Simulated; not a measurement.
# Amorphous carbon (C$_{64}$)

Preparation: random packing, a CHGNet melt and quench, and a DFT relaxation. The hot cell started wider than the set density and was brought back towards it in steps. It is the lowest in DFT energy of 2 quenches. It is a model cell: composition and starting density were chosen by hand, and all elements were melted together. The geometry includes D3(BJ) dispersion. It was annealed in between by ab initio MD, 161 steps of 1.0 fs from 2475 K.

All values below come from PBE-D3(BJ), scalar-relativistic without spin-orbit coupling (plane waves to 420 eV, PAW). Geometry, pressure, stress and energy are those of the PBE run. Its sampling: a 2×2×2 Γ-centred mesh; Fermi-Dirac width 0.05 eV; no spin polarisation. The levels at the Fermi energy are partly filled. A closed spacing in one fast-quenched cell at PBE doesn't show the material to be a metal.

- Number of atoms in the cell: 64
- Density (volume relaxed, with D3(BJ)): 2.01 g/cm^3
- Volume per atom: 9.90 Å³
- Pressure on a 2×2×2 Γ-centred mesh: 0.10 GPa
- Largest force and stress component on that mesh (the relaxation ran on one k-point at (1/4, 1/4, 1/4)): 0.28 eV/Å and 11.7 GPa
- Energy relative to graphite (lowest mix at this level among the phases computed, not always the ambient ones): 0.446 eV/atom
- Gap on a 2×2×2 Γ-centred mesh (PBE): within the smearing (under twice its width)

Cut-offs for bonds: C-C 1.76 Å.

- Mean coordination of C: 3.06 (60 with 3, 4 with 4)
- Mean C-C bond: 1.447 Å (spread 0.053 Å, 98 counted)
- Bond angle at C: mean 118.3°, spread 8.8°

Its density started from a set value of 2.77 g/cm³. Cooling (nominally 250 K/ps over its main leg) ran many orders faster than in experiment, which tends to leave more defects and strain. A cell of this size samples the disorder only roughly. The volume was free in the relaxation, at fixed shape. Stress components on the final sampling reach 11.7 GPa. On a 2×2×2 Γ-centred mesh force components of up to 0.28 eV/Å stay, since the relaxation ran on one k-point at (1/4, 1/4, 1/4).
